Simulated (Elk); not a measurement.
How far to go with the k-point mesh at a smearing width of 0.3 eV: Ta (Im-3m, 1 atom in the cell)

```
Ta
1.0
   -1.65825     1.65825     1.65825
    1.65825    -1.65825     1.65825
    1.65825     1.65825    -1.65825
Ta
1
Direct
  0.00000   0.00000   0.00000
```

Computed with Elk with PBE, all-electron FP-LAPW, Elk's shipped species files, APW+lo basis with extra local orbitals.

Base settings: xctype = 20; rgkmax = 8; stype = 3; swidth = 0.00367493 Ha; ngridk = 7 7 7; gmaxvr = 16 1/bohr; nxlo = 2; lorbcnd = true; rmtscf = 0.91; lmaxi = 2.

In this ladder: swidth = 0.0110248 Ha.

Only quantities that move along the ladder and can be compared are tabulated.

The starting cell has typed, rounded lattice constants, without a prior relaxation at this level. Its lattice was rescaled by up to half a per cent. Spin polarisation is off. Values depend on the basis (sphere radii, cutoffs, local orbitals), which need not be converged.

```tsv
ngridk	free energy less the last step's (meV/atom)
5 5 5	39.42
6 6 6	16.57
7 7 7	-11.61
9 9 9	2.21
10 10 10	1.54
13 13 13	-0.20
15 15 15	0.25
18 18 18	-0.13
22 22 22	-0.07
27 27 27	-0.13
33 33 33	0.00
```

Coarsest ngridk that holds the free energy within 0.5 meV/atom of the last step, with all finer ones: 13 13 13; the step before is off by 1.5 meV/atom.
